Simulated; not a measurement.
Surface energy of the (30-32) surface of hcp Ti in its 1x1 cell, outermost plane spacing 0.80 Å in the ideal cut, worked from total energies, which count from the potentials' own zero.

All values below come from PBEsol, at the PBE geometry (plane waves to 420 eV, PAW).

Model: 28-atom slab, 10.4 Å thick at the start (thin: gaps and levels are the slab's own), 13x3x1 mesh, Fermi-Dirac 0.1 eV, dipole correction, single point; on the structure that PBE left under its start's symmetry; no spin, no spin-orbit, no U.

| quantity | value |
|---|---|
| slab, Ti28 | -69257.0712 eV |
| bulk cell, Ti2, on the slab's in-plane mesh | -4947.7717 eV |
| area of one face | 43.650 Å² |

Task: What surface energy follows, as the mean over the slab's two faces?

Result: the slab holds N = 14 bulk cells, so E(slab) − N·E(bulk) = 11.732 eV. Divided by 2A = 87.30 Å² this is 134.4 meV/Å², and with 1 eV/Å² = 16.02 J/m², γ = 2.15 J/m².
